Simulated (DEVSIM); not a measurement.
System: illuminated In0.49Ga0.51P p-on-n cell, one wavelength, at 300 K.

Layer 1 from the left is In0.49Ga0.51P, thickness (μm) 0.810, Na (cm⁻³) 1.8e18, τn (s) 4.4e-10, τp (s) 5.8e-10, absorption coefficient (cm⁻¹) 27000. Layer 2 from the left is In0.49Ga0.51P, thickness (μm) 3.40, Nd (cm⁻³) 7.9e15, τn (s) 3.4e-9, τp (s) 3.4e-9, absorption coefficient (cm⁻¹) 27000.

Left contact: ohmic, minority electron recombination velocity 90 cm/s. Right contact: ohmic, minority hole recombination velocity 2e6 cm/s. Voltage is applied to the left contact. Recombination: SRH at mid-gap, radiative, Auger. Light enters at the left, 4.9e17 photons cm⁻² s⁻¹, one pass, no reflection. Mobility is constant in doping.

Constants are typed, rounded textbook-type inputs, not results; the design itself was drawn at random and stands for no fabricated device. Values at 300 K.

In0.49Ga0.51P: gap (eV) 1.89, affinity (eV) 4, permittivity 11.8, Nc (cm⁻³) 9e17, Nv (cm⁻³) 1.3e19, μn (cm²/Vs) 1500, μp (cm²/Vs) 80, B (cm³/s) 1e-10, Cn (cm⁶/s) 3e-30, Cp (cm⁶/s) 3e-30.

DEVSIM, 1D drift-diffusion, Boltzmann statistics, complete ionisation; no tunnelling, impact ionisation, image-force lowering or self-heating.

Q: What does the simulation give for the share of generated pairs collected at short circuit, the potential step across the device at zero bias?

A: share of generated pairs collected at short circuit 0.861; potential step across the device at zero bias 1.716 V.
